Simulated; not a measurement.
Amorphous In16Sb4O34, 54 atoms at 6.33 g/cm³, one PBE-relaxed geometry, zone centre. Methods: PBE, scalar-relativistic without spin-orbit coupling; r2SCAN, scalar-relativistic without spin-orbit coupling; HSE06, scalar-relativistic without spin-orbit coupling. Plane waves to 420 eV (r2SCAN 500 eV); exact exchange is cut at the cell's faces. The formal charges balance with In(III), Sb(V) and O(−II), so the level spacing at the Fermi energy parts filled from empty states of a closed-shell oxide. At PBE the levels at the filled edge of the gap are localised (band-tail or defect states). All rungs ran without spin polarisation.

It comes from a melt-quench run on a machine-learned potential (CHGNet), relaxed afterwards by DFT. O atoms were pushed apart under 1.9 Å during the dynamics, to hinder bonds among them. The hot cell started wider than the set density and was brought back towards it in steps. It is the lowest in DFT energy of 2 quenches. It is a model cell: composition and starting density were chosen by hand, and all elements were melted together. No dispersion term was used. Its density started from a set value of 6.16 and ended at 6.33 g/cm³. Cooling (nominally 230 K/ps over its main leg) ran many orders faster than in experiment, which tends to leave more defects and strain. A cell of this size samples the disorder only roughly. The volume was free in the relaxation, at fixed shape. Stress components on the final sampling reach 2.6 GPa. On a 2×2×2 Γ-centred mesh force components of up to 0.18 eV/Å stay, since the relaxation ran on the zone centre alone.

The relaxation ran on the zone centre alone. At PBE the level spacing at the Fermi energy is 0.36 eV on a 2×2×2 Γ-centred mesh, and the spacing at the zone centre alone 0.43 eV.

Task: What zone-centre spacing does r2SCAN give, roughly?

Result: 0.85 eV (+0.41 eV against PBE).

Task: What zone-centre spacing does HSE06 give, roughly?

Result: 1.84 eV (+1.41 eV against PBE).

The highest filled and the lowest empty state spread over these numbers of atoms (participation numbers): PBE: 7.5 and 48.9; r2SCAN: 5.7 and 48.7; HSE06: 6.2 and 48.7.
